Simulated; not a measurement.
**Effect of uniaxial strain ε_zz = −2.50 % on K2S**

The reference is K₂S in the anti-fluorite structure (space group Fm-3m, No. 225; a = 7.336 Å). Axes: x, y, z lie along the cube axes.

Modification: uniaxial strain ε_zz = −2.50 %, all other strain components held at zero; the atoms relax in the strained cell.

The values are results of PBEsol (PAW; 420 eV plane waves; spin-orbit coupling left out), not measurements. Γ-centred 8×8×8 mesh, Fermi–Dirac width 0.05 eV.

```tsv
quantity	base	changed	shift
volume per atom	32.90 Å³	32.08 Å³	-0.82 Å³
shortest interatomic distance	317.7 pm	315.0 pm	-2.62 pm
energy relative to the base (free energy F)	0 meV/atom	+2.4 meV/atom	+2.4 meV/atom
pressure (mean of the normal stresses, compression positive)	0.01 GPa	0.54 GPa	+0.53 GPa
band gap	2.35 eV	2.39 eV	+0.04 eV
gap character	–	indirect, X → Γ	–
smallest direct gap	2.58 eV	2.65 eV	+0.07 eV
electron mass	0.35 mₑ (at Γ)	0.35 mₑ (at Γ)	–
stress (xx, yy, zz, yz, xz, xy; compression positive)	–	(0.34, 0.34, 0.93, 0.00, 0.00, 0.00) GPa	–
```

Cost of the whole job for the changed cell (relaxation, final SCF and bands): around 22 core-seconds (rough).

Effective masses come from finite differences of ±0.01 Å⁻¹. No phonon test of stability was made. Labels are those of the standard path for the cell's own space group.
